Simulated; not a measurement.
This concerns the energy change from cell B to cell A (F taken out, in a slab cell with 16 atoms a plane). Reaction: cell B → cell A + F (atom). The sign is products less reactants.

Cell A: a slab of LiF (rock salt, Fm-3m) cut along (100), 93 atoms, square cell of 8.14 Å (66.2 Å²), symmetry Cm within 0.02 Å, 10.4 Å thick under 16 Å of vacuum, in-plane vectors held at the crystal's; planes from bottom to top: Li8F8 × 4 | Li7AlF8 | Li6F7, its two faces unlike (dipole correction applied); F + 2 Li missing from the crystal's sites; added, foreign or displaced atoms, within the planes: Al bound to 5 F at 1.86–1.92 Å; spin state with PBE: net moment 1.0 μB a cell, k-point mesh 3×3×1.
```
CELL_PARAMETERS angstrom
      8.13636     0.00000     0.00000
      0.00000     8.13636     0.00000
      0.00000     0.00000    26.17045
ATOMIC_POSITIONS crystal
  Li 0.99980 0.99980 0.30562
  F  0.25013 0.99980 0.30338
  Li 0.99949 0.25073 0.38116
  F  0.24947 0.24947 0.38192
  Li 0.25073 0.99949 0.38116
  F  0.99962 0.99962 0.38139
  Li 0.25022 0.25022 0.30610
  F  0.99980 0.25013 0.30338
  Li 0.99956 0.99956 0.45600
  F  0.24691 0.99897 0.45970
  Li 0.00194 0.26057 0.53524
  F  0.24951 0.24951 0.53473
  Li 0.26057 0.00194 0.53524
  F  0.00102 0.00102 0.54600
  Li 0.25191 0.25191 0.45983
  F  0.99897 0.24691 0.45970
  Al 0.00549 0.00549 0.61931
  F  0.23362 0.00378 0.61250
  F  0.28154 0.28154 0.69824
  Li 0.25930 0.25930 0.62925
  F  0.00378 0.23362 0.61250
  Li 0.99978 0.49992 0.30603
  F  0.25001 0.49992 0.30359
  Li 0.99980 0.74901 0.38115
  F  0.24944 0.75023 0.38193
  Li 0.25061 0.50026 0.38175
  F  0.99966 0.50009 0.38213
  Li 0.25026 0.74952 0.30607
  F  0.99979 0.74961 0.30338
  Li 0.99981 0.50022 0.45942
  F  0.24892 0.50060 0.45912
  Li 0.00006 0.73870 0.53650
  F  0.24962 0.75003 0.53722
  Li 0.25308 0.49711 0.53967
  F  0.99953 0.49955 0.53800
  Li 0.25157 0.74792 0.46056
  F  0.99966 0.75278 0.46029
  Li 0.99912 0.48310 0.62206
  F  0.24542 0.49769 0.61523
  Li 0.00906 0.74081 0.69862
  F  0.24422 0.72687 0.69573
  Li 0.22484 0.49378 0.70122
  F  0.98984 0.51416 0.69357
  Li 0.25664 0.73573 0.62200
  F  0.00435 0.77187 0.61357
  Li 0.49992 0.99978 0.30603
  F  0.74961 0.99979 0.30338
  Li 0.50026 0.25061 0.38175
  F  0.75023 0.24944 0.38193
  Li 0.74901 0.99980 0.38115
  F  0.50009 0.99966 0.38213
  Li 0.74952 0.25026 0.30607
  F  0.49992 0.25001 0.30359
  Li 0.50022 0.99981 0.45942
  F  0.75278 0.99966 0.46029
  Li 0.49711 0.25308 0.53967
  F  0.75003 0.24962 0.53722
  Li 0.73870 0.00006 0.53650
  F  0.49955 0.99953 0.53800
  Li 0.74792 0.25157 0.46056
  F  0.50060 0.24892 0.45912
  Li 0.48310 0.99912 0.62206
  F  0.77187 0.00435 0.61357
  Li 0.49378 0.22484 0.70122
  F  0.72687 0.24422 0.69573
  Li 0.74081 0.00906 0.69862
  F  0.51416 0.98984 0.69357
  Li 0.73573 0.25664 0.62200
  F  0.49769 0.24542 0.61523
  Li 0.49995 0.49995 0.30611
  F  0.74973 0.49996 0.30360
  Li 0.50001 0.74915 0.38184
  F  0.75035 0.75035 0.38207
  Li 0.74915 0.50001 0.38184
  F  0.50006 0.50006 0.38204
  Li 0.74951 0.74951 0.30610
  F  0.49996 0.74973 0.30360
  Li 0.50002 0.50002 0.46083
  F  0.75078 0.50020 0.45955
  Li 0.50002 0.74708 0.53974
  F  0.75072 0.75072 0.53760
  Li 0.74708 0.50002 0.53974
  F  0.50024 0.50024 0.53761
  Li 0.74842 0.74842 0.46069
  F  0.50020 0.75078 0.45955
  Li 0.49904 0.49904 0.62499
  F  0.75453 0.49811 0.61604
  Li 0.47753 0.75823 0.69927
  F  0.77930 0.77930 0.69721
  Li 0.75823 0.47753 0.69927
  F  0.52954 0.52954 0.69669
  Li 0.73955 0.73955 0.62505
  F  0.49811 0.75453 0.61604
```

Cell B: a slab of LiF (rock salt, Fm-3m) cut along (100), 94 atoms, square cell of 8.14 Å (66.2 Å²), symmetry Cm within 0.02 Å, 10.4 Å thick under 16 Å of vacuum, in-plane vectors held at the crystal's; planes from bottom to top: Li8F8 × 4 | Li7AlF8 | Li6F8, its two faces unlike (dipole correction applied); 2 Li missing from the crystal's sites; added, foreign or displaced atoms, within the planes: Al bound to 6 F at 1.76–1.90 Å; spin state with PBE: run without spin, k-point mesh 3×3×1.
```yaml
crystal:
  lattice:
    - [8.13636, 0.00000, 0.00000]
    - [0.00000, 8.13636, 0.00000]
    - [0.00000, 0.00000, 26.17045]
  atoms:
    - { symbol: Li, position: [0.99970, 0.99970, 0.30599] }
    - { symbol: F, position: [0.24999, 0.99973, 0.30363] }
    - { symbol: Li, position: [0.99945, 0.25083, 0.38142] }
    - { symbol: F, position: [0.24945, 0.24945, 0.38217] }
    - { symbol: Li, position: [0.25083, 0.99945, 0.38142] }
    - { symbol: F, position: [0.99948, 0.99948, 0.38168] }
    - { symbol: Li, position: [0.25006, 0.25006, 0.30641] }
    - { symbol: F, position: [0.99973, 0.24999, 0.30363] }
    - { symbol: Li, position: [0.99958, 0.99958, 0.45611] }
    - { symbol: F, position: [0.24702, 0.99896, 0.45968] }
    - { symbol: Li, position: [0.00188, 0.26025, 0.53540] }
    - { symbol: F, position: [0.24885, 0.24885, 0.53492] }
    - { symbol: Li, position: [0.26025, 0.00188, 0.53540] }
    - { symbol: F, position: [0.00190, 0.00190, 0.54540] }
    - { symbol: Li, position: [0.25164, 0.25164, 0.45988] }
    - { symbol: F, position: [0.99896, 0.24702, 0.45968] }
    - { symbol: Al, position: [0.00451, 0.00451, 0.61814] }
    - { symbol: F, position: [0.22858, 0.00403, 0.61349] }
    - { symbol: F, position: [0.27888, 0.27888, 0.69717] }
    - { symbol: F, position: [0.99124, 0.99124, 0.68506] }
    - { symbol: Li, position: [0.25924, 0.25924, 0.62885] }
    - { symbol: F, position: [0.00403, 0.22858, 0.61349] }
    - { symbol: Li, position: [0.99970, 0.49984, 0.30630] }
    - { symbol: F, position: [0.24980, 0.49981, 0.30381] }
    - { symbol: Li, position: [0.99965, 0.74874, 0.38145] }
    - { symbol: F, position: [0.24936, 0.75009, 0.38222] }
    - { symbol: Li, position: [0.25043, 0.50011, 0.38202] }
    - { symbol: F, position: [0.99960, 0.50002, 0.38236] }
    - { symbol: Li, position: [0.25007, 0.74949, 0.30641] }
    - { symbol: F, position: [0.99974, 0.74955, 0.30359] }
    - { symbol: Li, position: [0.99968, 0.50001, 0.45965] }
    - { symbol: F, position: [0.24897, 0.50048, 0.45932] }
    - { symbol: Li, position: [0.00069, 0.73772, 0.53659] }
    - { symbol: F, position: [0.24893, 0.75075, 0.53721] }
    - { symbol: Li, position: [0.25195, 0.49707, 0.53964] }
    - { symbol: F, position: [0.99941, 0.49899, 0.53778] }
    - { symbol: Li, position: [0.25136, 0.74801, 0.46057] }
    - { symbol: F, position: [0.99943, 0.75253, 0.46040] }
    - { symbol: Li, position: [0.00066, 0.48064, 0.62425] }
    - { symbol: F, position: [0.24412, 0.49750, 0.61444] }
    - { symbol: Li, position: [0.00976, 0.75006, 0.69961] }
    - { symbol: F, position: [0.24963, 0.72965, 0.69494] }
    - { symbol: Li, position: [0.23464, 0.49612, 0.70151] }
    - { symbol: F, position: [0.99391, 0.52027, 0.69405] }
    - { symbol: Li, position: [0.25879, 0.73454, 0.62281] }
    - { symbol: F, position: [0.00401, 0.77727, 0.61364] }
    - { symbol: Li, position: [0.49984, 0.99970, 0.30630] }
    - { symbol: F, position: [0.74955, 0.99974, 0.30359] }
    - { symbol: Li, position: [0.50011, 0.25043, 0.38202] }
    - { symbol: F, position: [0.75009, 0.24936, 0.38222] }
    - { symbol: Li, position: [0.74874, 0.99965, 0.38145] }
    - { symbol: F, position: [0.50002, 0.99960, 0.38236] }
    - { symbol: Li, position: [0.74949, 0.25007, 0.30641] }
    - { symbol: F, position: [0.49981, 0.24980, 0.30381] }
    - { symbol: Li, position: [0.50001, 0.99968, 0.45965] }
    - { symbol: F, position: [0.75253, 0.99943, 0.46040] }
    - { symbol: Li, position: [0.49707, 0.25195, 0.53964] }
    - { symbol: F, position: [0.75075, 0.24893, 0.53721] }
    - { symbol: Li, position: [0.73772, 0.00069, 0.53659] }
    - { symbol: F, position: [0.49899, 0.99941, 0.53778] }
    - { symbol: Li, position: [0.74801, 0.25136, 0.46057] }
    - { symbol: F, position: [0.50048, 0.24897, 0.45932] }
    - { symbol: Li, position: [0.48064, 0.00066, 0.62425] }
    - { symbol: F, position: [0.77727, 0.00401, 0.61364] }
    - { symbol: Li, position: [0.49612, 0.23464, 0.70151] }
    - { symbol: F, position: [0.72965, 0.24963, 0.69494] }
    - { symbol: Li, position: [0.75006, 0.00976, 0.69961] }
    - { symbol: F, position: [0.52027, 0.99391, 0.69405] }
    - { symbol: Li, position: [0.73454, 0.25879, 0.62281] }
    - { symbol: F, position: [0.49750, 0.24412, 0.61444] }
    - { symbol: Li, position: [0.49984, 0.49984, 0.30653] }
    - { symbol: F, position: [0.74975, 0.49982, 0.30383] }
    - { symbol: Li, position: [0.49995, 0.74915, 0.38212] }
    - { symbol: F, position: [0.75024, 0.75024, 0.38232] }
    - { symbol: Li, position: [0.74915, 0.49995, 0.38212] }
    - { symbol: F, position: [0.49995, 0.49995, 0.38232] }
    - { symbol: Li, position: [0.74950, 0.74950, 0.30644] }
    - { symbol: F, position: [0.49982, 0.74975, 0.30383] }
    - { symbol: Li, position: [0.49995, 0.49995, 0.46095] }
    - { symbol: F, position: [0.75062, 0.50024, 0.45972] }
    - { symbol: Li, position: [0.49900, 0.74775, 0.53985] }
    - { symbol: F, position: [0.75117, 0.75117, 0.53808] }
    - { symbol: Li, position: [0.74775, 0.49900, 0.53985] }
    - { symbol: F, position: [0.50025, 0.50025, 0.53788] }
    - { symbol: Li, position: [0.74842, 0.74842, 0.46081] }
    - { symbol: F, position: [0.50024, 0.75062, 0.45972] }
    - { symbol: Li, position: [0.49717, 0.49717, 0.62385] }
    - { symbol: F, position: [0.75591, 0.49798, 0.61563] }
    - { symbol: Li, position: [0.49043, 0.75731, 0.69857] }
    - { symbol: F, position: [0.75953, 0.75953, 0.69579] }
    - { symbol: Li, position: [0.75731, 0.49043, 0.69857] }
    - { symbol: F, position: [0.51835, 0.51835, 0.69569] }
    - { symbol: Li, position: [0.73899, 0.73899, 0.62317] }
    - { symbol: F, position: [0.49798, 0.75591, 0.61563] }
```

Reference: an isolated F atom (doublet) in a box of 11 × 11 × 12 Å.

Plane-wave PAW calculations with the program, its default PAW set, cutoff 420 eV, 500 eV for r2SCAN. The structures are at rest with PBE, within the held lattices; other levels are single points on them. HSE06 runs on coarser k-point meshes, mended by the PBE difference between the two meshes. Neutral cells; Fermi-Dirac smearing of at most 0.05 eV in the solids, energies taken to zero width. The lattices are those relaxed with PBE, so at other levels the solids can be strained, which adds to the spread. Larger cells are relaxed from a start prepared with the learned potential CHGNet, on a coarser mesh till forces fall under 0.03 eV/Å, which some starts already meet. A dispersion term (D3(BJ), or D4 for r2SCAN) was computed beside these levels and is taken off wherever the name lacks it. Static lattices, no vibrational contributions. The structures are the rest points that the relaxations reached, not proven lowest. Spin states are those reached from the starting moments, not proven ground states. No correction for cell size. Cell A has symmetry Cm within 0.02 Å and got no random move, so less symmetric positions, which may lie lower, weren't tried. Cell B has symmetry Cm within 0.02 Å and got no random move, so less symmetric positions, which may lie lower, weren't tried.

Task: Estimate the value that PBE returns for this input.

Result: 7.64 eV, for cell B → cell A + F (atom).

Task: List the value at the remaining levels and say how far they part.

Result: 
| Method | value (eV) | less PBE |
|---|---|---|
| r2SCAN | 7.86 | 0.22 |
| HSE06 | 7.60 | -0.04 |

The levels shown span 0.26 eV, from HSE06 (7.60) to r2SCAN (7.86).
